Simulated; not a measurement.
Starting structure for F on the 1x1 (01-12) surface of corundum (cut with top plane 2 O), one in a 1x1 cell, started at the site 'top O'.

Host crystal: corundum, with a band gap (PBE, scalar-relativistic without spin-orbit coupling).

```xyz
31
Lattice="4.8088 0.0000 0.0000 0.0000 5.1816 0.0000 0.0000 0.0000 28.5000" Properties=species:S:1:pos:R:3 pbc="T T T"
O      3.1796     4.4207     9.7027
O      4.0335     1.8299     9.7027
Al     2.5476     0.9250    10.1170
Al    -0.1432     3.5158    10.1170
O      1.4614     2.4171    10.6262
O      0.9430     5.0079    10.6262
Al     2.3856     3.8731    11.4045
Al     0.0188     1.2823    11.4045
O      3.1467     0.5378    11.8614
O      4.0664     3.1286    11.8614
O      0.7477     1.3733    13.1516
O      1.6567     3.9641    13.1516
Al    -0.0028     3.1858    13.5471
Al     2.4071     0.5950    13.5471
O      3.8713     4.6425    14.2500
O      3.3419     2.0517    14.2500
Al    -0.0028     0.9175    14.9529
Al     2.4071     3.5083    14.9529
O      0.7477     2.7300    15.3484
O      1.6567     0.1392    15.3484
O      3.1467     3.5655    16.6386
O      4.0664     0.9747    16.6386
Al     2.3856     0.2302    17.0955
Al     0.0188     2.8210    17.0955
O      1.4614     1.6862    17.8738
O      0.9430     4.2770    17.8738
Al     2.5476     3.1783    18.3830
Al    -0.1432     0.5875    18.3830
O      3.1796     4.8642    18.7973
O      4.0335     2.2734    18.7973
F      3.1796     4.8642    20.0573
```

Level of theory: PBE (plane waves to 420 eV, PAW).

Slab: 31 atoms, 9.1 Å thick at the start under the adsorbate (thin: gaps and levels are the slab's own); k 4x4x1, smearing 0.01 eV, dipole-corrected; 14 atoms held, the rest relaxed; no symmetry held; spin-polarised, no spin-orbit, no U, no dispersion correction. Held atoms (counted from 1): 1, 2, 3, 4, 5, 6, 7, 8, 9, 10, 11, 12, 13, 14.

### Question
Which atoms move most when this structure relaxes, how far, and what energy is gained?

### Answer
the energy falls by 7.54 eV; the adsorbate broke or entered a bond of the host. The run ends with a moment of 1.0 μB a cell, a value that depends on the mesh. At the end it is bonded to Al. In PBE it is, or lies within 0.03 eV of, the lowest of the starts that converged. Moves over a fifth of the largest (Å, atoms counted from 1):

```csv
atom,Δx,Δy,Δz
F31,-2.44,0.71,0.25
```

Path of the relaxation:

| step | E − E_final (eV) | largest force component (eV/Å) |
|---|---|---|
| 1 | 7.542 | 14.382 |
| 4 | 1.999 | 0.468 |
| 7 | 1.801 | 0.384 |
| 10 | 1.501 | 0.317 |
| 12 | 1.271 | 0.612 |
| 15 | 0.328 | 1.054 |
| 18 | 0.007 | 0.154 |
| 21 | 0.000 | 0.015 |
